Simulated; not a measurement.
Start from Ca2FeH6 (space group Fm-3m, No. 225; non-magnetic; a cell from a computed database, its experimental status unchecked).

```yaml
crystal:
  lattice:
    - [0.00000, 3.46459, 3.46459]
    - [3.46459, 0.00000, 3.46459]
    - [3.46459, 3.46459, 0.00000]
  atoms:
    - { symbol: Ca, position: [0.25000, 0.25000, 0.25000] }
    - { symbol: Ca, position: [0.75000, 0.75000, 0.75000] }
    - { symbol: Fe, position: [0.00000, 0.00000, 0.00000] }
    - { symbol: H, position: [0.77083, 0.22917, 0.22917] }
    - { symbol: H, position: [0.22917, 0.77083, 0.77083] }
    - { symbol: H, position: [0.22917, 0.77083, 0.22917] }
    - { symbol: H, position: [0.77083, 0.22917, 0.77083] }
    - { symbol: H, position: [0.22917, 0.22917, 0.77083] }
    - { symbol: H, position: [0.77083, 0.77083, 0.22917] }
```

Cartesian axes are those of the cell as printed.

Calculations: PBEsol (PAW, no spin-orbit coupling).

Perturbation: the cell is compressed by 0.45 % along x with no lateral relaxation, atoms relaxed at fixed cell.

Problem. Predict the stress tensor and what it implies for the stiffness.

Solution. Stress of the strained cell less that of the base (GPa, compression positive):
```
   0.61    0.00    0.00
   0.00    0.10    0.00
   0.00    0.00    0.10
```

Then −Δσ_ii/ε with ε = -0.0045 gives relaxed-ion elastic constants: C11 ≈ 135 GPa.

Stability against distortions was not tested. Seeded moments were not kept for the base. The final runs are not spin-polarised.
